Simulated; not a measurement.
Surface energy of the (10-11) surface of hcp Be in its 1x1 cell, outermost plane spacing 0.29 Å in the ideal cut, worked from total energies, which count from the potentials' own zero.

Computed with PBE (plane waves to 420 eV, PAW).

Slab: 14 atoms, 10.6 Å thick at the start; k 17x9x1, smearing 0.1 eV, dipole-corrected; all atoms relaxed; held to the part of the start's symmetry that mesh and held atoms allow; no spin, no spin-orbit, no U.

| quantity | value |
|---|---|
| slab, Be14 | -1296.5042 eV |
| bulk cell, Be2, on the slab's in-plane mesh | -185.5252 eV |
| area of one face | 9.207 Å² |

What surface energy follows, as the mean over the slab's two faces?

the slab holds N = 7 bulk cells, so E(slab) − N·E(bulk) = 2.172 eV. Divided by 2A = 18.41 Å² this is 118.0 meV/Å², and with 1 eV/Å² = 16.02 J/m², γ = 1.89 J/m².
